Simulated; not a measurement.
A computed series for La2O3: carrier doping

The reference is La₂O₃ (space group P-3m1, No. 164; a = 3.940 Å, c = 6.188 Å).

Carriers are added at fixed cell with a uniform background, and the atoms are relaxed at each doping. All runs are without spin polarisation in the primitive cell, so magnetism and self-trapping of the carriers (likeliest for holes in O 2p states) were not tested; the Fermi–Dirac width is that of 300 K.

The values are results of DFT with PBE, PAW potentials and a 420 eV plane-wave cutoff, no spin-orbit coupling, not measurements.

Notes on the quantities. Fermi level from band edge: Fermi level relative to the doped band's edge (positive inside the band; to 0.05 eV).

```csv
case,gap character,Fermi level from band edge,gap between the host's bands
undoped,"indirect, L → M",–,3.83 eV
electrons 2.0×10^21 cm⁻³,"indirect, H–A (29 % along) → M",+0.10 eV,3.83 eV
electrons 3.0×10^21 cm⁻³,"indirect, H–A (29 % along) → K",+0.15 eV,3.83 eV
electrons 5.0×10^21 cm⁻³,"indirect, H–A (21 % along) → K",+0.20 eV,3.80 eV
electrons 7.0×10^21 cm⁻³,"indirect, H–A (21 % along) → K",+0.30 eV,3.78 eV
holes 2.0×10^21 cm⁻³,"indirect, H–A (29 % along) → M",+0.05 eV,3.94 eV
holes 3.0×10^21 cm⁻³,"indirect, H–A (21 % along) → M",+0.05 eV,3.99 eV
holes 5.0×10^21 cm⁻³,"indirect, H–A (21 % along) → M",+0.10 eV,4.08 eV
holes 7.0×10^21 cm⁻³,"indirect, H–A (21 % along) → M",+0.10 eV,4.16 eV
```

Carriers are added with a uniform compensating background; total energy and stress of such cells depend on the potential's zero and are not compared; many-body gap narrowing is missing at this level. Whether these cells are dynamically stable was not tested.
